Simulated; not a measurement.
Consider the following.

```
CELL_PARAMETERS angstrom
      4.46259     0.00000     0.00000
      0.00000     4.46259     0.00000
      2.23129    -2.23129     3.09882
ATOMIC_POSITIONS crystal
  Pb 0.00000 0.00000 0.00000
  Se 0.50000 0.50000 0.00000
```

No spin polarisation.

Method: PBE, PAW, cutoff 420 eV, no spin-orbit coupling. k-mesh 9×9×9 (Γ-centred); smearing 0.05 eV (Fermi–Dirac).

Task: What mean in-plane stress (compression positive) does the calculation give?

Result: -1.7 GPa.

Task: Predict the band gap.

Result: 0.50 eV.

Task: What gap character does the calculation give?

Result: Direct at N.

Task: What is the computed space group?

Result: I4/mmm (No. 139).

Spin-orbit coupling, missing from the scalar runs, can matter with Pb. The cells carry an imposed strain or load. Whether these cells are dynamically stable was not tested. The cell was made from PbSe in the rock salt structure (space group Fm-3m, No. 225) by this change: biaxial strain +1.50 %, plane normal [001], relaxed out of plane.
